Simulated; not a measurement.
A run: WN with a change (x(Cr) = 0.75, 8 atoms, C2); PBEsol (PAW; 420 eV plane waves; no SOC).

Input:

Input:
```yaml
crystal:
  lattice:
    - [2.974815159, -2.3463524244, 0]
    - [2.974815159, 2.3463524244, 0]
    - [-2.4816342202, 0, 4.8380277137]
  atoms:
    - { symbol: N, position: [0.495255238, 0.0014303426, 0.868268688] }
    - { symbol: N, position: [0.5036608743, 0.996528464, 0.380062014] }
    - { symbol: N, position: [0.003471536, 0.4963391257, 0.619937986] }
    - { symbol: N, position: [0.9985696574, 0.504744762, 0.131731312] }
    - { symbol: Cr, position: [0.5741330267, 0.4111569985, 0.7383046479] }
    - { symbol: Cr, position: [0.5888430015, 0.4258669733, 0.2616953521] }
    - { symbol: Cr, position: [0.0848816063, 0.9151183937, 0.5] }
    - { symbol: W, position: [0.0845183932, 0.9154816068, 0] }
basis: { ecutwfc: 420, ecutrho_ratio: 4, xc_grid: 2, fft_grid_basis: typed }
kpoints: { mp_grid: { grid: [10, 10, 8] } }
hamiltonian:
  xc: pbesol
  dispersion: none
  pseudopotentials: { kind: paw }
scf: { occupations: { method: fermi_dirac, width: 0.05 }, convergence: { dr2_threshold: 0.0000000008 } }
output: { forces: true, stress: true }
checkpoint: { write: state.ck, write_every: 1000 }
```

Output (explanatory and most iteration lines left out):

```
Pseudopotential: N, paw, valence charge 5
Pseudopotential: Cr, paw, valence charge 14
Pseudopotential: W, paw, valence charge 14
Crystal: 8 atoms, lattice volume = 67.539 Å³
Basis set: ecut = 420 eV, 1305 PW (Γ), exchange–correlation on 54×54×80 points (8 copies of the dense FFT grid, shifted against one another)
Bands: 46, of which v1, the nominal top of the filled ones, is band 38 counted from 1 (37 counted from 0)
Symmetry: 2 space group operations
Space group: C2 (ITA 5), of the structure as read, at distance tolerance 4.1e-5 Å
k-points: 227 of 800 (time reversal used)
Functional: x = pbesol(κ = 0.804, μ = 0.12345679012345678), c = pbesol(β = 0.046)
SCF iter   1: F=—  HF=-21823.230732 eV  |F-HF|=—  |Δ(HF+E_count)|=         —  Δρ=3.67e-2  dr2=8.69e-1  ethr=1.77e-3  ⟨swp⟩=6.0  Hψ=41249  notcnv=0
SCF iter   2: F=—  HF=-21823.105635 eV  |F-HF|=—  |Δ(HF+E_count)|=   1.25e-1  Δρ=1.29e-2  dr2=1.09e-1  ethr=1.14e-3  ⟨swp⟩=2.0  Hψ=13758  notcnv=0  defer=9
SCF 1 converged in 10 iterations: F = -21823.089407 eV  dr2 = 2.51e-10
SCF converged after 10 iterations
Free energy (F): -21823.089407 eV
Internal energy: -21823.039823 eV  (E = F + TS)
E sigma→0 (E₀):  -21823.064615 eV
Entropy (-TS):   -0.049585 eV (-6.198 meV/atom)
Fermi energy:    20.710354 eV
--- Forces (eV/Å), atoms counted from 1 ---
  atom   1  N      0.00089329     0.00176459    -0.00105827
  atom   2  N     -0.00077478    -0.00396913    -0.00031004
  atom   3  N      0.00077478    -0.00396913     0.00031004
  atom   4  N     -0.00089329     0.00176459     0.00105827
  atom   5  Cr    -0.00399425     0.00067407     0.00070234
  atom   6  Cr     0.00399425     0.00067407    -0.00070234
  atom   7  Cr     0.00000000     0.00406668    -0.00000000
  atom   8  W      0.00000000    -0.00100802    -0.00000000
--- Stress (GPa, compression-positive) ---
       -0.007950      -0.000000      -0.008208
       -0.000000       0.004476      -0.000000
       -0.008208      -0.000000       0.005388
  P = ⅓ Tr σ = 0.0006 GPa (0.006 kbar)
```

Each cell is one ordered arrangement of few atoms, which overstates ordering effects compared with a random alloy. Whether these cells are dynamically stable was not tested. Seeded moments were not kept for x(Cr) = 0.75, 8 atoms, C2. The final runs are not spin-polarised. The cell was made from WN by this change: x(Cr) = 0.75, 8 atoms, C2.
